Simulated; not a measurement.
Base system: BiSI (space group Pnma, No. 62; a = 8.458 Å, b = 4.127 Å, c = 10.291 Å). Axes: x, y, z lie along a, b, c of the conventional cell.

The values are results of an electronic-structure code, PBEsol, PAW, cutoff 420 eV, spin-orbit coupling left out, not measurements.

Perturbation: the cell is scaled by 1.0054 in all directions, atoms relaxed at fixed cell.

Problem. Predict the stress tensor and what it implies for the stiffness.

Solution. Stress of the strained cell less that of the base (GPa, compression positive):
```
  -0.26    0.00    0.00
   0.00   -0.46    0.00
   0.00    0.00   -0.24
```

Then B = −ΔP/(ΔV/V₀) with ΔV/V₀ = 0.0163 gives secant stiffness values (nonlinear terms included at this strain): B (at held cell shape, above the free-shape value) ≈ 19 GPa.

Stability against distortions was not tested.
